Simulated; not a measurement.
## The dispersion tail between sheets: PtSe2 on PtSe2

Two rigid sheets, PtSe2 (1T) above PtSe2 (1T) (upper sheet straight over the lower one, metal over metal), each with the shape of the free sheet, in a cell of 11.90 Å² and 30 Å height. The binding is the energy over the separate sheets in the same cell, negative where they attract. The registry is imposed and needn't be the lowest. The numbers are results of PBE with D3(BJ) dispersion (plane waves to 420 eV, PAW), not measurements. All rows share a 12×12×1 k mesh and Fermi-Dirac smearing of 0.05 eV (energies taken to zero smearing), without spin polarisation or spin-orbit coupling. D is the distance between the sheets' middle planes. A pairwise dispersion term between thin sheets far apart falls as D⁻⁴, and each sheet also meets the other's periodic image at 30 Å - D, so the binding should be a line through zero in x = 10⁴·[D⁻⁴ + (30 - D)⁻⁴]. The D3 term is pairwise, without screening or many-body terms, which change the tail of real sheets.

```csv
x (Å⁻⁴),binding (meV/Å²),D (Å)
4.711,?,6.80
3.559,-10.89,7.30
2.743,-7.79,7.80
2.152,-5.67,8.30
1.391,-3.21,9.30
0.955,-1.99,10.30
```

### Question
Using a straight line, estimate the missing binding at x = 4.711 from the other rows, showing the fit.

### Answer
With u = x - 2.2, the rows have u = 1.3590, 0.5430, -0.0480, -0.8090, -1.2450. Means: u -0.040000, binding -5.910. About the means, the sum of products is -14.865 and the sum of squares of u is 4.3405; the slope is their ratio. Least squares gives binding = -6.047 - 3.4247·u. Residuals (row less fit): -0.189, 0.117, 0.213, 0.066, -0.207; standard error 0.217 (degrees of freedom: 3). The line's value at x = 0 is 1.49 meV/Å², where the pure form has zero; the sheets' thickness and shorter-ranged terms bend the rows away from it. At the withheld row, u = 2.5110, so binding = -6.047 - 3.4247 × 2.5110 = -14.646 meV/Å². The calculation gives -15.30 meV/Å², 0.654 meV/Å² below the prediction (4.9 % of the range of binding in the table). The row lies outside the fitted rows, so this is an extrapolation.

Closer gaps and one wider gap were run too and aren't shown. The withheld row is the closest shown. Only series that bind by over 0.15 meV/Å² in every row, and whose fitted rows scatter about the line by under 4 % of the table's range (standard error), are tabulated.

Each row is one calculation, so residuals can be the form's limits or numerical noise.
